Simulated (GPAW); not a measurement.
Worked example: self-consistent single point of CdSe (P6_3mc, 12 atoms in the cell) in GPAW.

Level of theory: PBE-D4, GPAW PAW datasets PBE (gpaw-data 1.0.1) (plane waves; GPAW).

```
CdSe
1.0
    4.32052     0.00000     0.00000
   -2.16026     3.74167     0.00000
    0.00000     0.00000    21.20059
Cd Se
6 6
Direct
  0.00000   0.00000   0.00000
  0.00000   0.00000   0.50000
  0.66667   0.33333   0.83325
  0.33333   0.66667   0.33325
  0.66667   0.33333   0.16650
  0.33333   0.66667   0.66650
  0.00000   0.00000   0.87460
  0.00000   0.00000   0.37460
  0.66667   0.33333   0.70785
  0.33333   0.66667   0.20785
  0.66667   0.33333   0.04150
  0.33333   0.66667   0.54150
```

Reference input (self-consistent single point, DFT PBE, plane waves, GPAW PAW datasets PBE (gpaw-data 1.0.1)): mode = pw; ecut = 550 eV; xc = PBE; kpts = 6 6 1; mesh shift (steps) = 0 0 0; occupations.name = fermi-dirac; occupations.width = 0.1 eV; nbands = -20; symmetry.symmorphic = false; symmetry.tolerance = 0.0005; maxiter = 100. This run's input differs from it in these lines:

```diff
@@ -1,3 +1,5 @@
 from ase import Atoms
+from ase.calculators.mixing import SumCalculator
 from ase.units import GPa
+from dftd4.ase import DFTD4
 from gpaw import GPAW, PW, FermiDirac
@@ -26,3 +28,4 @@
             occupations=FermiDirac(0.1),
-            nbands=-20,
+            nbands=-8,
+            convergence={'bands': -6},
             symmetry={'symmorphic': False, 'tolerance': 0.0005},
@@ -31,3 +34,5 @@
 
-atoms.calc = calc
+disp = DFTD4(method='pbe')
+
+atoms.calc = SumCalculator([calc, disp])
```

The program printed (abridged):

```
     iter     time        total  log10-change:
                         energy   eigst   dens
iter:   1 --:--:--   -36.160545   -0.38
iter:   2 --:--:--   -35.712740   -1.61  -1.17
iter:   3 --:--:--   -34.088297   -1.17  -1.21
iter:   4 --:--:--   -34.119286   -2.26  -1.60
iter:   5 --:--:--   -34.258930   -1.96  -1.67
iter:   6 --:--:--   -34.072555   -2.53  -2.10
iter:   7 --:--:--   -34.074073   -4.05  -2.69
iter:   8 --:--:--   -34.062419c  -3.24  -2.71
iter:   9 --:--:--   -34.063149c  -4.26  -3.20
iter:  10 --:--:--   -34.062287c  -4.73  -3.22
iter:  11 --:--:--   -34.062275c  -5.44  -3.32
iter:  12 --:--:--   -34.062689c  -4.96  -3.42
iter:  13 --:--:--   -34.062281c  -4.96  -3.52
iter:  14 --:--:--   -34.062257c  -6.28  -3.80
iter:  15 --:--:--   -34.062255c  -6.40  -4.19c
iter:  16 --:--:--   -34.062261c  -7.28  -4.29c
iter:  17 --:--:--   -34.062258c  -7.61c -4.32c
Converged after 17 iterations.

Dipole moment: (0.000000, -0.000000, -11.204485) |e|*Ang

Energy contributions relative to reference atoms: (reference = -1309659.902802)

Kinetic:       +115.257697
Potential:     -104.469064
External:        +0.000000
XC:             -45.141824
Entropy (-ST):   -0.005775
Local:           +0.293821
SIC:             +0.000000
--------------------------
Free energy:    -34.065145
Extrapolated:   -34.062258

Showing only first 2 kpts
 Kpt  Band  Eigenvalues  Occupancy
  0    52      3.47451    1.95758
  0    53      3.47451    1.95758
  0    54      4.06224    0.22902
  0    55      5.34248    0.00000

  1    52      3.26974    1.99442
  1    53      3.28419    1.99356
  1    54      5.35810    0.00000
  1    55      6.07642    0.00000

Fermi level: 3.85769

Gap: 0.588 eV
Transition (v -> c):
   [... lines left out ...]
  6 Se   -0.00000   -0.00000    0.03289
  7 Se    0.00000    0.00000    0.03289
  8 Se   -0.00000   -0.00000    0.05766
  9 Se    0.00000    0.00000    0.05766
 10 Se    0.00000   -0.00000    0.00985
 11 Se   -0.00000    0.00000    0.00985

Stress tensor:
    -0.011378     0.000000     0.000000
     0.000000    -0.011378     0.000000
     0.000000     0.000000    -0.009533
Stress (GPa, Voigt): [ 0.1661  0.1662  0.4579  0.     -0.      0.    ]
```

The run converged in 17 iterations. The energies, forces and stress tensor (in eV/Å³) in GPAW's own log are PBE alone. D4 is added outside GPAW: it lowers the energy by 3.81 eV, to -37.877 eV, and of the lines shown only the last, the stress in GPa, includes it. Stress is printed with tension positive. Against the reference run the pressure goes from 1.72 to -0.26 GPa and the largest force moves little (0.056 to 0.058 eV/Å).

The starting cell was generated: these elements placed on a structure prototype, without a prior relaxation; it need not be a known phase or ordering of this composition. Its lattice was rescaled by a random factor within 2.5 % of one.

Cost on one core of a shared machine: roughly 70 s.
